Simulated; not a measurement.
MgSe under a change: tensor shear ε_xy = +0.57 %

The parent structure is MgSe in the rock salt structure (space group Fm-3m, No. 225; a = 5.472 Å). Axes: x, y, z lie along the cube axes.

Modification: a pure shear with ε_xy = ε_yx = 0.0057, atoms relaxed at fixed cell.

The values are results of r2SCAN, scalar-relativistic without spin-orbit coupling, not measurements. Settings: 10×10×10 k-points, 0.05 eV Fermi–Dirac smearing.

The volume per atom remains 20.48 Å³ and the space group becomes Immm (No. 71) (base: Fm-3m (No. 225)). The shortest interatomic distance stays 2.736 Å and the energy rises by 0.4 meV/atom. The pressure (mean of the normal stresses, compression positive) is still -0.01 GPa and the band gap shrinks by 0.06 eV to 2.42 eV. The gap character is indirect, Γ → X and the smallest direct gap decreases by 0.06 eV (3.44 eV → 3.38 eV). The valence-band top at Γ (three highest levels, from the VBM) becomes 0.00, -0.06, -0.11 eV (base: 0.00, 0.00, 0.00 eV) and the stress (xx, yy, zz, yz, xz, xy; compression positive) comes out as (0.00, 0.00, -0.01, 0.00, 0.00, -0.55) GPa.

Cost of the whole job for the changed cell (relaxation, final SCF and bands): roughly 26 core-seconds.

The cells carry an imposed strain or load. Whether these cells are dynamically stable was not tested. k-point labels follow each cell's own Brillouin zone.
